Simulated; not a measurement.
Si (diamond structure), cut as (111) film, 4 layers, monohydride; geometry relaxed with PBE. The relaxation kept the symmetry of its start, so a lower minimum of less symmetry isn't excluded. The in-plane lattice is held at the bulk value. With PBE the gap on the k-mesh of the run is 1.43 eV. k-points: Γ-centred 8×8×1 mesh; occupations: Fermi-Dirac, 0.020 eV; spin polarisation not allowed. No spin-orbit coupling.

Task: What gap does the program with HSE06 give on the same geometry and mesh?

Result: 2.06 eV, wider by 0.63 eV.
